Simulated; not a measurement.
**Sr on the 1x1 (100) surface of rock-salt ZrN (cut with top plane N + Zr), one in a 2x2 cell, started at the site 'top N'**

Host crystal: rock-salt ZrN, a metal or without a clear band gap (PBE).

The numbers are results of PBE (plane waves to 420 eV, PAW), not measurements.

Model: 33-atom slab, 7.0 Å thick at the start under the adsorbate (thin: gaps and levels are the slab's own), 5x5x1 mesh, Fermi-Dirac 0.1 eV, dipole correction, 16 atoms held, the rest relaxed; symmetry of the start imposed; no spin, no spin-orbit, no U, no dispersion correction. At the end it is bonded to N + 4 Zr. In PBE it is, or lies within 0.03 eV of, the lowest of the starts that converged.

```yaml
adsorption energy against an atom of fcc Sr: 0.44 eV
work_function_of_the_top_face: 2.49 eV
change_of_the_work_function: 0.29 eV
change_of_the_step_from_the_bottom_to_the_top_vacuum_level_against_the_clean_slab: 0.24 eV
energy_released_by_relaxation: 0.17 eV
height of the binding atom over the mean of the host atoms within 0.3 Å of the top one: 2.743 Å
nearest_host_atoms_of_the_binding_atom: N at 2.62 Å, Zr at 3.62 Å, Zr at 3.62 Å
largest_move_of_a_host_atom: 0.09 Å
cost: very roughly 8 core-minutes
```

A negative adsorption energy means that the adsorbate is more stable on the surface than in its reference.
